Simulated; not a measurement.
ZrC (rock salt), {100} plane, cut in the gap of 2.35 Å between CZr and CZr layers, slip along 1/2<110>. One fault in a tilted periodic cell of 6 layers (14.127 Å high, held); atoms relax along the normal alone, which with the held height raises the peaks somewhat. Slip vector 3.330 Å long. k-points: Γ-centred 12×12×3 mesh; occupations: Fermi-Dirac, 0.10 eV; spin polarisation not allowed. Spin-orbit coupling is left out.

**Question.** What is the computed shape of the fault-energy line (peak, inner minima, steepest slope) (PBE)?

**Answer.** 
* **highest fault energy on the line**: 2860 mJ/m² at 0.50 of the slip
* **inner minima (faults that can rest on this line)**: none on the points computed
* **steepest rise (ideal shear stress of rigid slip, from neighbouring points)**: 26 GPa
* **pressure of the held cell at the peak**: 2.00 GPa
(fraction of slip, γ (mJ/m²)): (0.000, 0); (0.083, 263); (0.167, 903); (0.250, 1625); (0.333, 2243); (0.417, 2685); (0.500, 2861); (0.583, 2685); (0.667, 2243); (0.750, 1624); (0.833, 903); (0.917, 264)
